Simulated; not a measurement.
Start from MnSi (space group P2_13, No. 198; a = 4.518 Å; ferromagnetic). Axes: x, y, z lie along the cube axes.

Calculations: plane-wave PAW DFT at the PBE level (unnamed code 420 eV), spin-orbit coupling left out, earlier PAW set.

Strains are applied to the cell and any free atomic positions relax; under biaxial strain the out-of-plane vector relaxes too.

One change was made to it. Results:

| quantity | base | after |
|---|---|---|
| energy relative to the base (free energy F) | 0 meV/atom | +132 meV/atom |
| largest site moment | 0.98 μB | 2.03 μB |
| magnetic state | ferromagnetic | ferromagnetic |

Question: What was done to the base?
A) biaxial strain −0.88 %, plane normal [001], relaxed out of plane
B) biaxial strain +0.75 %, plane normal [111], relaxed out of plane
C) isotropic strain +5.15 %
D) biaxial strain −0.57 %, plane normal [001], relaxed out of plane
E) biaxial strain −4.44 %, plane normal [001], relaxed out of plane

Answer: C, isotropic strain +5.15 %. For comparison, the energy relative to the base in the other runs: biaxial strain +0.75 %, plane normal [111], relaxed out of plane gives +1.8 meV/atom; biaxial strain −0.57 %, plane normal [001], relaxed out of plane gives +1.0 meV/atom; biaxial strain −0.88 %, plane normal [001], relaxed out of plane gives +2.5 meV/atom; biaxial strain −4.44 %, plane normal [001], relaxed out of plane gives +68 meV/atom.

The magnetic state is the one reached from the starting moments; the real material's order can differ, and small cells can't hold many antiferromagnetic ones. Without a gap, meshes like the base's 10×10×10 leave anisotropic stresses uncertain by several tenths of a GPa, and small strain energies with them. No phonon test of stability was made.
